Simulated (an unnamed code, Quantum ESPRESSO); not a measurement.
A Quantum ESPRESSO input for a self-consistent single point of YCo2 (Fd-3m, 6 atoms in the cell) (DFT, LDA (PZ), plane waves, PSlibrary PAW (LDA) pseudopotentials):

```fortran
&CONTROL
   calculation = 'scf'
   prefix = 'yco2'
   outdir = './tmp'
   pseudo_dir = './'
   tprnfor = .true.
   tstress = .true.
/
&SYSTEM
   ibrav = 2
   A = 7.06557200
   nat = 6
   ntyp = 2
   ecutwfc = 55
   ecutrho = 385
   occupations = 'smearing'
   smearing = 'gauss'
   degauss = 0.0073499
   nspin = 2
   starting_magnetization(1) = 0.091
   starting_magnetization(2) = 0.333
/
&ELECTRONS
   conv_thr = 1.0e-11
   mixing_beta = 0.2
/
ATOMIC_SPECIES
Y     88.9058  Y.pz-spn-kjpaw_psl.1.0.0.UPF
Co    58.9332  Co.pz-n-kjpaw_psl.1.0.0.UPF
ATOMIC_POSITIONS {crystal}
Y     0.50000000    0.50000000    0.50000000
Y     0.75000000    0.75000000    0.75000000
Co    0.12500000    0.12500000    0.62500000
Co    0.12500000    0.62500000    0.12500000
Co    0.12500000    0.12500000    0.12500000
Co    0.62500000    0.12500000    0.12500000
K_POINTS {automatic}
6 6 6  0 0 0
```

Q: Translate this input to the unnamed code.

A: This is the input that was run; spellings and numerical settings could be chosen otherwise.

Unnamed-code input:
```yaml
crystal:
  lattice:
    - [0.000000, 3.532786, 3.532786]
    - [3.532786, 0.000000, 3.532786]
    - [3.532786, 3.532786, 0.000000]
  atoms:
    - { symbol: Y, position_ang: [3.532786, 3.532786, 3.532786], spin: 1.0 }
    - { symbol: Y, position_ang: [5.299179, 5.299179, 5.299179], spin: 1.0 }
    - { symbol: Co, position_ang: [2.649590, 2.649590, 0.883197], spin: 3.0 }
    - { symbol: Co, position_ang: [2.649590, 0.883197, 2.649590], spin: 3.0 }
    - { symbol: Co, position_ang: [0.883197, 0.883197, 0.883197], spin: 3.0 }
    - { symbol: Co, position_ang: [0.883197, 2.649590, 2.649590], spin: 3.0 }
kpoints:
  mp_grid: { grid: [6, 6, 6] }
hamiltonian:
  xc: lda
  pseudopotentials: { paw: { folder: ./paw }, kind: paw }
magnetization:
  spin_polarized: true
scf:
  occupations: { method: gaussian, width: 0.1 }
output:
  forces: true
  eigenvalues: true
  stress: true
```

Basis, cutoffs, solver keys and any potentials are the target program's own. This input uses DFT, LDA (PW92), plane waves, PAW files made with PBE. LDA parametrisations can differ slightly between programs. Both were run: pressure -8.93 GPa in Quantum ESPRESSO and -8.85 in the unnamed code; size of the net moment 0.07 μB/atom in Quantum ESPRESSO and 0.10 in the unnamed code. The unnamed code's pressure is the one without its finite-basis correction.

On Quantum ESPRESSO: the starting cell comes from a database of computed structures (which also holds hypothetical and non-ambient phases and stackings), without a prior relaxation at this level. Its lattice was rescaled by a random factor within 2.5 % of one. The moments shrank to a small part of their start, a low-spin state that need not be the lowest. With a pressure of about -9 GPa the cell is away from its equilibrium volume at this level.

On the unnamed code: the starting cell comes from a database of computed structures (which also holds hypothetical and non-ambient phases and stackings), without a prior relaxation at this level. Its lattice was rescaled by a random factor within 2.5 % of one. The moments shrank to a small part of their start, a low-spin state that need not be the lowest. The program warned that a starting moment was not kept. With a pressure of about -9 GPa the cell is away from its equilibrium volume at this level.
